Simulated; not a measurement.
Base system: InP in the zinc blende structure (space group F-43m, No. 216; a = 5.907 Å).

The other end (x = 1) is GaP in the zinc blende structure (space group F-43m, No. 216): 20.25 Å³/atom, gap 1.85 eV.

Computed with r2SCAN (PAW, scalar-relativistic without spin-orbit coupling), earlier PAW set.

Base values:

- Band gap: 1.02 eV

Now apply this change: Ga replaces 50.0 % of the In, ordered in a cell of 4 atoms (starting symmetry R3m) and fully relaxed.

Starting cell:

```
CELL_PARAMETERS angstrom
     -2.84432     2.84432     0.00000
     -2.84432     0.00000    -2.84432
     -5.68864    -2.84432     2.84432
ATOMIC_POSITIONS crystal
  P  0.12500 0.12500 0.62500
  P  0.62500 0.62500 0.12500
  Ga 0.00000 0.00000 0.00000
  In 0.50000 0.50000 0.50000
```

Task: How does this affect the mixing energy and band gap?

Result: The mixing energy amounts to +42 meV/atom; the band gap increases by 0.06 eV to 1.08 eV.

Each cell is one ordered arrangement of few atoms, which overstates ordering effects compared with a random alloy. Whether these cells are dynamically stable was not tested.
